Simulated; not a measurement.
# How far to go with the k-point mesh: PtS2 (P3m1, 3 atoms in the cell)

```xyz
3
Lattice="1.7611 -3.0504 0.0000 1.7611 3.0504 0.0000 0.0000 0.0000 5.0148" Properties=species:S:1:pos:R:3 pbc="T T T"
Pt     0.0000     0.0000     0.0500
S      1.7611     1.0168     1.1534
S      1.7611    -1.0168     3.8614
```

Computed with PBE (plane waves, PAW).

Base settings: basis.ecutwfc = 420 eV; kpoints.mp_grid.grid = 8 8 5; hamiltonian.xc = pbe; hamiltonian.pseudopotentials = {kind: paw} (the program's default PAW files); scf.occupations.method = fermi_dirac; scf.occupations.width = 0.05 eV.

The second cell is the first with its lattice scaled by 0.98.

Only quantities that move along the ladder and can be compared are tabulated.

The count of work is k-points × plane waves × bands × iterations; it is no time. 

The starting cell has typed, rounded lattice constants, without a prior relaxation at this level. Its lattice was rescaled by up to half a per cent. One atom was moved a little off its site on purpose. In the base run, with a pressure of about 13 GPa the cell is away from its equilibrium volume at this level. In the base run, forces exceed 1 eV/Å. The program's pressure includes its estimate of the finite-basis (Pulay) stress.

| kpoints.mp_grid.grid | free energy less the last step's (meV/atom) | energy of the compressed cell less the first (meV/atom) | pressure (GPa) | largest difference of a force vector from the last step's (eV/Å) | count of work / last |
|---|---|---|---|---|---|
| 2 2 1 | -347.75 | 82.18 | 6.98 | 1.609 | 0.0032 |
| 2 2 2 | -273.48 | 96.03 | 8.87 | 1.616 | 0.0064 |
| 3 3 2 | -34.24 | 124.68 | 12.87 | 0.151 | 0.0084 |
| 4 4 2 | -7.64 | 127.30 | 13.24 | 0.104 | 0.011 |
| 4 4 3 | -5.45 | 126.69 | 13.16 | 0.058 | 0.013 |
| 5 5 3 | -1.60 | 128.24 | 13.37 | 0.025 | 0.019 |
| 6 6 4 | 0.91 | 128.71 | 13.44 | 0.004 | 0.034 |
| 7 7 4 | 0.75 | 128.54 | 13.41 | 0.001 | 0.045 |
| 8 8 5 | -0.01 | 128.42 | 13.40 | 0.001 | 0.056 |
| 9 9 6 | -0.05 | 128.41 | 13.40 | 0.000 | 0.087 |
| 10 10 6 | 0.01 | 128.42 | 13.40 | 0.000 | 0.10 |
| 11 11 7 | 0.01 | 128.42 | 13.40 | 0.000 | 0.13 |
| 13 13 8 | 0.00 | 128.42 | 13.40 | 0.000 | 0.21 |
| 14 14 9 | 0.00 | 128.42 | 13.40 | 0.000 | 0.26 |
| 15 15 10 | 0.00 | 128.42 | 13.40 | 0.000 | 0.33 |
| 17 17 11 | 0.00 | 128.42 | 13.40 | 0.000 | 0.45 |
| 19 19 12 | 0.00 | 128.42 | 13.40 | 0.000 | 0.60 |
| 21 21 13 | 0.00 | 128.42 | 13.40 | 0.000 | 0.78 |
| 23 23 14 | 0.00 | 128.42 | 13.40 | 0.000 | 1.0 |

Coarsest kpoints.mp_grid.grid that holds the forces within 0.02 eV/Å of the last step, with all finer ones: 6 6 4, at 0.034 of the last step's count of work; the step before is off by 0.025 eV/Å.

Coarsest kpoints.mp_grid.grid that holds the free energy within 0.5 meV/atom of the last step, with all finer ones: 8 8 5, at 0.056 of the last step's count of work; the step before is off by 0.75 meV/atom.

Coarsest kpoints.mp_grid.grid that holds the pressure within 0.2 GPa of the last step, with all finer ones: 5 5 3, at 0.019 of the last step's count of work; the step before is off by 0.24 GPa.

The energy difference between the two cells stays within 1 meV/atom of the last step's from 5 5 3 on, the total only from 6 6 4 on: much of the error is common to both cells and cancels.

Keys are those of the program.
